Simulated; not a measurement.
Consider this model of amorphous silicon oxide (Si24O47). The frame is taken from the quench, at a set temperature of 300 K (mean kinetic temperature of the stretch 327 K), run with the CHGNet potential and a short-range wall. O atoms were pushed apart under 1.9 Å during the dynamics, to hinder bonds among them. The volume is set by the preparation, not predicted. It is a model cell: composition and starting density were chosen by hand, and all elements were melted together. Formal charges leave 2 electrons over. The stretch lasted under a few ps.

```
O47Si24
1.0
   10.27004     0.00000     0.00000
    0.00000    10.27004     0.00000
    0.00000     0.00000    10.27004
Si O
24 47
Direct
  0.00816   0.83643   0.75746
  0.62807   0.34535   0.56904
  0.32268   0.21561   0.74357
  0.14791   0.02064   0.33707
  0.12382   0.49029   0.97911
  0.22183   0.63304   0.72261
  0.48016   0.59569   0.59533
  0.71790   0.20752   0.12373
  0.35642   0.38429   0.12105
  0.56399   0.32573   0.92594
  0.17072   0.28347   0.49504
  0.49953   0.23927   0.32645
  0.82162   0.78012   0.00396
  0.81768   0.46152   0.99250
  0.89707   0.21309   0.61454
  0.96308   0.01441   0.11380
  0.04740   0.12160   0.82707
  0.25439   0.63645   0.19185
  0.40479   0.87823   0.23511
  0.89254   0.93432   0.50599
  0.49211   0.08629   0.57759
  0.54587   0.93773   0.98183
  0.22708   0.55401   0.44585
  0.60735   0.84261   0.46407
  0.67248   0.83949   0.00149
  0.75938   0.87879   0.42902
  0.02004   0.07175   0.97388
  0.36702   0.07637   0.67665
  0.09145   0.04027   0.19565
  0.38754   0.55930   0.47333
  0.45674   0.97383   0.11987
  0.96986   0.44740   0.95005
  0.56617   0.95211   0.57035
  0.78347   0.35063   0.11051
  0.17431   0.65639   0.32862
  0.35895   0.51918   0.20004
  0.89929   0.86675   0.10339
  0.18111   0.40905   0.39470
  0.48885   0.41593   0.03303
  0.38324   0.63997   0.71727
  0.69794   0.41042   0.88759
  0.58023   0.48192   0.63877
  0.14823   0.75923   0.76738
  0.53159   0.83882   0.32012
  0.61712   0.18260   0.24281
  0.55264   0.35464   0.42334
  0.19301   0.17839   0.82484
  0.38218   0.27630   0.22806
  0.15682   0.58672   0.58610
  0.05242   0.99087   0.73391
  0.02068   0.95270   0.41609
  0.14406   0.61616   0.07484
  0.78541   0.32269   0.57788
  0.17913   0.15732   0.40292
  0.83074   0.09840   0.14511
  0.80526   0.62083   0.02049
  0.90843   0.79846   0.87135
  0.22417   0.37245   0.03512
  0.84486   0.07113   0.56863
  0.28011   0.93321   0.32628
  0.93898   0.21615   0.76716
  0.18358   0.52289   0.83518
  0.57625   0.70803   0.53780
  0.28914   0.29724   0.61082
  0.92909   0.81988   0.61929
  0.62804   0.18635   0.99000
  0.33387   0.76672   0.14190
  0.44077   0.28709   0.82963
  0.44174   0.12103   0.42235
  0.02299   0.27858   0.54598
  0.57674   0.21164   0.63858
```

Method: PBE, scalar-relativistic without spin-orbit coupling (plane waves to 420 eV, PAW). Sampling: the zone centre alone; Fermi-Dirac width 0.02 eV; no spin polarisation.

Problem. What static pressure (without the ions' kinetic part) does the frame have on this sampling and cutoff?

Solution. -0.54 GPa

Problem. What forces act on the atoms?

Solution. 
| atom | Fx | Fy | Fz |
|---|---|---|---|
| Si1 | 0.36 | 1.15 | -1.71 |
| Si2 | -0.33 | 0.10 | -0.69 |
| Si3 | 0.69 | -0.56 | 0.35 |
| Si4 | -0.05 | -1.46 | 1.93 |
| Si5 | 0.67 | -0.30 | -1.11 |
| Si6 | 0.54 | -2.30 | 1.32 |
| Si7 | 0.14 | 0.89 | -0.05 |
| Si8 | 0.19 | -0.65 | -0.23 |
| Si9 | 0.90 | 1.25 | -1.30 |
| Si10 | 0.21 | -0.49 | 0.09 |
| Si11 | 0.52 | 0.26 | -0.05 |
| Si12 | -0.51 | -0.97 | 1.62 |
| Si13 | -1.36 | -1.31 | -1.49 |
| Si14 | -1.72 | -0.33 | 0.11 |
| Si15 | -0.67 | 1.53 | -0.51 |
| Si16 | -1.53 | 0.60 | -2.57 |
| Si17 | 0.68 | -2.24 | 0.93 |
| Si18 | -0.43 | 1.44 | -1.58 |
| Si19 | -1.35 | 0.65 | -0.48 |
| Si20 | -0.27 | -2.31 | 0.62 |
| Si21 | -1.22 | 1.84 | -0.86 |
| Si22 | -1.13 | 0.43 | -0.68 |
| Si23 | 0.10 | 0.28 | 0.00 |
| Si24 | 0.47 | 0.00 | -1.05 |
| O25 | 0.56 | -0.32 | 0.34 |
| O26 | 0.83 | -0.28 | 0.34 |
| O27 | -0.85 | -0.16 | 0.10 |
| O28 | 0.79 | -0.21 | 0.09 |
| O29 | -0.36 | 0.03 | -0.71 |
| O30 | -1.81 | -0.06 | -0.70 |
| O31 | 0.97 | 0.04 | -0.40 |
| O32 | 0.98 | -0.28 | 0.57 |
| O33 | 0.13 | -0.50 | 0.10 |
| O34 | 0.85 | 1.68 | 0.02 |
| O35 | 1.17 | -0.95 | 1.08 |
| O36 | -0.92 | 1.17 | 0.83 |
| O37 | 2.10 | 1.12 | 2.06 |
| O38 | 0.43 | 0.09 | 1.08 |
| O39 | -0.23 | -0.99 | 0.22 |
| O40 | -0.19 | 0.06 | -0.60 |
| O41 | 0.44 | 0.50 | 0.07 |
| O42 | 0.28 | -1.12 | 0.05 |
| O43 | -1.21 | 1.93 | 0.46 |
| O44 | 0.03 | -0.14 | 1.40 |
| O45 | 1.27 | 0.17 | -0.28 |
| O46 | 1.01 | -0.21 | 0.39 |
| O47 | 0.73 | 1.21 | 0.19 |
| O48 | -0.13 | -1.01 | 0.42 |
| O49 | 0.30 | -0.11 | -1.00 |
| O50 | -0.17 | -0.16 | 1.09 |
| O51 | 0.75 | 0.20 | -0.45 |
| O52 | -0.23 | -0.65 | 0.35 |
| O53 | -0.27 | 0.30 | -0.08 |
| O54 | 0.55 | 0.09 | 0.23 |
| O55 | 0.24 | 0.29 | 0.23 |
| O56 | -0.17 | -0.66 | 0.50 |
| O57 | -0.11 | -0.10 | -0.16 |
| O58 | -1.09 | 0.18 | 0.09 |
| O59 | 0.23 | 0.75 | 0.02 |
| O60 | 0.41 | -0.20 | -0.11 |
| O61 | -0.94 | 0.31 | 0.39 |
| O62 | 0.16 | 0.09 | -0.31 |
| O63 | 0.26 | -0.11 | 0.36 |
| O64 | -1.75 | 0.87 | -1.23 |
| O65 | -0.47 | 0.37 | -0.93 |
| O66 | -0.18 | 0.89 | -0.16 |
| O67 | 0.05 | -0.72 | 1.38 |
| O68 | -0.56 | -0.33 | -0.25 |
| O69 | 1.38 | 0.61 | 1.01 |
| O70 | 0.12 | -0.18 | 0.14 |
| O71 | -0.30 | -1.03 | -0.84 |
(forces in eV/Å)
